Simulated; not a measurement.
In a bare TaN wire along [100], square section, 50 atoms a period, spin-degenerate bands cross the Fermi level 18 times between Γ and the zone edge.

Level of theory: PBE (plane waves to 420 eV, PAW). Mesh 1×1×14. No spin polarisation, so a magnetic state wasn't tested. Periodic along z alone, with about 10 Å of vacuum beside it. An idealised model, cut from the rocksalt lattice, which isn't TaN's most stable phase. Only distortions within the start's symmetry and period were free. Values not marked SOC lack spin–orbit coupling.

Task: What are the conductance and the two-terminal resistance of a perfect, endless piece?

Result: Each crossing on the half of the zone with k > 0 has a partner at −k, so it gives one mode in each direction. Counting spin there are 36 modes, each carrying e²/h = 38.74 μS. G = 36 × 38.74 = 1394.6 μS and R = 1/G = 0.72 kΩ, whatever the length. Scattering by phonons, roughness and contacts can only raise R.
